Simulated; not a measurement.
**(Mo,W)N: Mo$_{7}$WN$_{8}$**

A 16-atom cell of (Mo,W)N started in the WC type structure, site fractions Mo 0.875, W 0.125, short-range order -0.14 in the first shell of the mixed sites (0 is random, a negative value favours unlike neighbours), space group Fmm2 at the end, an ordered arrangement that its symmetry holds.

The mixing enthalpy is taken against the end members in the WC type type (which need not be the stable form of MoN and WN), relaxed in the same cell and mesh.

The numbers are results of PBE (plane waves to 420 eV, PAW), not measurements. No spin–orbit coupling; the runs are not spin-polarised; with elements this heavy it can move edges by tenths of an eV. Its k-point mesh 7×7×6, Fermi–Dirac width 0.05 eV.

| Property | Result |
|---|---|
| volume per atom | 10.20 Å³ |
| Mo–N bonds | 2.192 Å on average, from 2.172 to 2.212 (42) |
| N–W bonds | 2.165 Å on average, from 2.164 to 2.166 (6) |
| mixing enthalpy per site of the mixed sublattice | -13 meV |
| departure of the mean lattice parameter from Vegard's line | under 0.15 %, inside the noise of the relaxations |

```
CELL_PARAMETERS angstrom
     -2.87195     4.97812     0.00048
     -2.87195    -4.97812     0.00048
      2.87099     0.00000     5.70963
ATOMIC_POSITIONS crystal
  Mo 0.99935 0.50065 0.00000
  Mo 0.24854 0.74989 0.49822
  Mo 0.50095 0.50028 0.99997
  Mo 0.75072 0.74928 0.50000
  Mo 0.99972 0.99905 0.00003
  Mo 0.25065 0.24935 0.50000
  W  0.49996 0.00004 0.00000
  Mo 0.75011 0.25146 0.50178
  N  0.95383 0.28834 0.24687
  N  0.21166 0.54617 0.75313
  N  0.45806 0.28842 0.24649
  N  0.70713 0.54095 0.74802
  N  0.95905 0.79287 0.25198
  N  0.21158 0.04194 0.75351
  N  0.45834 0.79299 0.24664
  N  0.70701 0.04166 0.75336
```
